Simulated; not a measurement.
# Ga(As,Sb): Ga₈As₅Sb₃

A 32-atom cell of Ga(As,Sb) started in the zinc blende structure, site fractions As 0.625, Sb 0.375, short-range order -0.07 in the first shell of the mixed sites (0 is random, a negative value favours unlike neighbours), space group C2 at the end.

The mixing enthalpy is taken against the end members in the zinc blende type, relaxed in the same cell and mesh.

The numbers are results of PBE (plane waves to 420 eV, PAW), not measurements. Scalar-relativistic, without spin–orbit coupling; with elements this heavy it can move edges by tenths of an eV. Its k-point mesh 3×3×3, Fermi–Dirac width 0.01 eV.

volume per atom: 25.99 Å³
As–Ga bonds: 2.514 Å on average, from 2.486 to 2.550 (40)
Ga–Sb bonds: 2.656 Å on average, from 2.638 to 2.673 (24)
mixing enthalpy per site of the mixed sublattice: 42 meV
departure of the mean lattice parameter from Vegard's line: under 0.15 %, inside the noise of the relaxations
PBE gap over the mesh and listed points off it: closed or nearly so

```yaml
crystal:
  lattice:
    - [-5.92581, 5.92175, 5.92291]
    - [5.92581, -5.92320, 5.92436]
    - [5.92581, 5.92320, -5.92436]
  atoms:
    - { symbol: Ga, position: [0.00010, 0.24935, 0.73664] }
    - { symbol: Ga, position: [0.00020, 0.50400, 0.50089] }
    - { symbol: Ga, position: [0.98735, 0.73672, 0.23868] }
    - { symbol: Ga, position: [0.26397, 0.99980, 0.76441] }
    - { symbol: Ga, position: [0.98631, 0.98979, 0.00031] }
    - { symbol: Ga, position: [0.25466, 0.26463, 0.51570] }
    - { symbol: Ga, position: [0.24534, 0.51104, 0.25996] }
    - { symbol: Ga, position: [0.49980, 0.75069, 0.75379] }
    - { symbol: Ga, position: [0.23603, 0.75045, 0.98583] }
    - { symbol: Ga, position: [0.49990, 0.98654, 0.49926] }
    - { symbol: Ga, position: [0.51369, 0.26400, 0.25348] }
    - { symbol: Ga, position: [0.74502, 0.50871, 0.74424] }
    - { symbol: Ga, position: [0.51265, 0.50133, 0.99937] }
    - { symbol: Ga, position: [0.73864, 0.73711, 0.48509] }
    - { symbol: Ga, position: [0.76136, 0.99645, 0.24848] }
    - { symbol: Ga, position: [0.75498, 0.24923, 0.01370] }
    - { symbol: Sb, position: [0.25323, 0.50373, 0.00021] }
    - { symbol: As, position: [0.25000, 0.74705, 0.74705] }
    - { symbol: Sb, position: [0.24677, 0.99698, 0.50050] }
    - { symbol: As, position: [0.50924, 0.25417, 0.00484] }
    - { symbol: Sb, position: [0.25000, 0.25305, 0.25305] }
    - { symbol: As, position: [0.50374, 0.50760, 0.75426] }
    - { symbol: As, position: [0.49945, 0.74486, 0.50328] }
    - { symbol: As, position: [0.74643, 0.99641, 0.00075] }
    - { symbol: Sb, position: [0.50272, 0.99942, 0.24643] }
    - { symbol: Sb, position: [0.75000, 0.25302, 0.75302] }
    - { symbol: As, position: [0.75357, 0.50433, 0.49998] }
    - { symbol: As, position: [0.99076, 0.74560, 0.99493] }
    - { symbol: As, position: [0.75000, 0.74589, 0.24589] }
    - { symbol: Sb, position: [0.99728, 0.99371, 0.74670] }
    - { symbol: As, position: [0.00055, 0.25383, 0.49541] }
    - { symbol: As, position: [0.99626, 0.50053, 0.25386] }
```
